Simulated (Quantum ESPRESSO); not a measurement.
A user runs Quantum ESPRESSO on Mg2Zn (P-3m1, 6 atoms in the cell) and asks whether the run is sound. The aim is a self-consistent single point with DFT, PBEsol, plane waves, SSSP 1.1.2 efficiency (PBE) pseudopotentials.

Cell that was meant: a = 3.0540 Å, b = 3.0540 Å, c = 15.0022 Å, α = 90.00°, β = 90.00°, γ = 120.00°.

Part of the input:

```fortran
  celldm(1) = 5.77120477
  nat = 6
  ntyp = 2
  ecutwfc = 25
  ecutrho = 200
  occupations = 'smearing'
  smearing = 'fd'
  degauss = 0.0073499
```

The program printed (abridged):

```
     file Mg.pbe-n-kjpaw_psl.0.3.0.UPF: wavefunction(s)  3S renormalized

     Message from routine setup:
   [... lines left out ...]
        k(    1) = (   0.0714286   0.1237179   0.0508925), wk =   0.0816327
        k(    2) = (   0.0714286   0.2886751   0.0508925), wk =   0.0816327
        k(    3) = (   0.0714286   0.4536324   0.0508925), wk =   0.0816327
   [... 25 lines left out ...]

     Dense  grid:    38917 G-vectors     FFT dimensions: (  25,  25, 128)

     Smooth grid:    13789 G-vectors     FFT dimensions: (  20,  20,  96)

     Initial potential from superposition of free atoms

     starting charge      47.9960, renormalised to      48.0000
     Self-consistent Calculation

     iteration #  1     ecut=    25.00 Ry     beta= 0.70

     Threshold (ethr) on eigenvalues was too large:
     Diagonalizing with lowered threshold

     total energy              =   -1052.10912691 Ry
     estimated scf accuracy    <       0.49494345 Ry

     iteration #  2     ecut=    25.00 Ry     beta= 0.70

     total energy              =   -1050.89139371 Ry
     estimated scf accuracy    <      21.20455664 Ry

     iteration #  3     ecut=    25.00 Ry     beta= 0.70

     total energy              =   -1052.19678909 Ry
     estimated scf accuracy    <       3.47208518 Ry

   [... 6 blocks of this kind left out ...]

     iteration # 10     ecut=    25.00 Ry     beta= 0.70

     total energy              =   -1052.42962675 Ry
     estimated scf accuracy    <       0.00000002 Ry

     iteration # 11     ecut=    25.00 Ry     beta= 0.70
     End of self-consistent calculation

     the Fermi energy is     5.9400 ev

!    total energy              =   -1052.42962678 Ry
     estimated scf accuracy    <          8.0E-10 Ry
     smearing contrib. (-TS)   =      -0.00520595 Ry
     internal energy E=F+TS    =   -1052.42442083 Ry

     convergence has been achieved in  11 iterations

     Forces acting on atoms (cartesian axes, Ry/au):

     atom    1 type  1   force =     0.00000000   -0.00000000    0.00082080
     atom    2 type  1   force =     0.00000000    0.00000000   -0.00082080
     atom    3 type  1   force =     0.00000000   -0.00000000    0.00179629
     atom    4 type  1   force =     0.00000000    0.00000000   -0.00179629
   [... lines left out ...]

     Total force =     0.007962     Total SCF correction =     0.000408

          total   stress  (Ry/bohr**3)                   (kbar)     P=     -875.70
  -0.00587080  -0.00000000   0.00000000         -863.62       -0.00        0.00
  -0.00000000  -0.00587080  -0.00000000           -0.00     -863.62       -0.00
   0.00000000  -0.00000000  -0.00611704            0.00       -0.00     -899.85

   JOB DONE.
```

Question: Is this run sound? If not, what is wrong?

Answer: The run is not sound. The fault is an energy in the wrong unit. A bare number is read in the key's own unit, and eV, Ry (13.6 eV) and Ha (27.2 eV) lie far apart, so the setting ends up far from the one that was meant. To fix it, convert the value to the unit that the key expects. The run converged in 11 iterations without an error; against the sound input the free energy rises by 1.81 eV/atom, the pressure goes from -1.72 to -87.57 GPa and the largest force goes from 0.097 to 0.136 eV/Å.

An input that runs soundly differs in these lines (not the only fix; some lines may just follow from the change or write a value another way):
```diff
-  ecutwfc = 25
-  ecutrho = 200
+  ecutwfc = 50
+  ecutrho = 400
```

With that input, the run converged in 11 iterations: free energy E − TS -14329.9111 eV; Fermi level (on the code's own zero) 5.94 eV; pressure -1.72 GPa; largest force (vector length) 0.097 eV/Å (DFT, PBEsol, plane waves, SSSP 1.1.2 efficiency (PBE) pseudopotentials).

On the sound input: the starting cell comes from a database of computed structures (which also holds hypothetical and non-ambient phases and stackings), without a prior relaxation at this level.
